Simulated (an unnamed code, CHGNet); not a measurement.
# Lattice constant a of NiAs-type CoSb at several levels of theory

No measured value is used here.

| level (code) | value (Å) |
|---|---|
| CHGNet 0.3.0 | 3.972 |
| LDA (unnamed code) | [?] |
| PBE (unnamed code) | [?] |
| PBEsol+SOC (unnamed code) | 3.825 |
| r²SCAN (unnamed code) | 3.848 |
| r²SCAN+SOC (unnamed code) | 3.849 |
| B3LYP (VWN-RPA form) (unnamed code) | 3.874 |
| HSE06 (unnamed code) | 3.809 |
| PBE0 (unnamed code) | 3.808 |
| r²SCAN0 (unnamed code) | 3.796 |
| r²SCANh (unnamed code) | 3.823 |
| Hartree–Fock (unnamed code) | 3.987 |

Some entries are withheld; supply them.


- LDA (unnamed code), value (Å): 3.789
- PBE (unnamed code), value (Å): 3.881

The crystal itself was run without spin with LDA, PBE, r²SCAN, B3LYP (VWN-RPA form), HSE06, PBE0, r²SCAN0, r²SCANh, Hartree–Fock; a magnetic state was not tried in these runs. B3LYP (VWN-RPA form), HSE06, PBE0, r²SCAN0, r²SCANh, Hartree–Fock: the run has no spin polarisation, so it can have missed a magnetic state. Cutoffs and k meshes differ between the levels. The unnamed code's density-functional and Hartree–Fock values are scalar-relativistic unless marked +SOC, with PAW data made under PBE.

Machine-learned potentials (CHGNet 0.3.0) are trained on DFT data: a solid inside that data is no test of them.
